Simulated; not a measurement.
Effective masses and thermopower of BAs (I-4m2)

Here is the system:

```
AsB
1.0
    0.00000     2.40604     2.28929
    2.40604     0.00000     2.28929
    2.40604     2.40604     0.00000
B As
1 1
Direct
  0.00000   0.00000   0.00000
  0.25000   0.25000   0.25000
```

Method: PBE with spin-orbit coupling, rigid bands (plane waves, PAW). Condition of this run: uniaxial stress along [001] of 9.6 GPa (compression positive) (the target of the relaxation). Cell: cell and atoms relaxed with PBEsol, then loaded as said.

The band gap is 0.40 eV, the electron conductivity mass (300 K, dilute) comes out as 0.23 (x), 0.23 (y), 1.05 (z) mₑ and the hole conductivity mass (300 K, dilute) is 0.24 (x), 0.24 (y), 0.30 (z) mₑ. The effective density of states N_c (300 K) comes out as 1.2e19 cm⁻³ and the effective density of states N_v (300 K) is 3.0e18 cm⁻³. The density-of-states mass, electrons is 0.61 mₑ and the density-of-states mass, holes comes out as 0.24 mₑ. The Seebeck coefficient, n-type 1e19 cm⁻³, 300 K is -233 μV/K. The best n-type power factor at 300 K for τ = 10 fs (best axis; densities from 1e16 to 1e21 cm⁻³ tried, whether or not they can be reached) comes out as 8.1 μW/(cm·K²) at 3e19 cm⁻³ and the Seebeck coefficient, p-type 1e19 cm⁻³, 300 K is 138 μV/K.

Rigid bands; masses and Seebeck coefficients take one relaxation time τ for all states and one kind of carrier; polarons and phonon drag are left out. Geometry: cell and atoms relaxed with PBEsol.
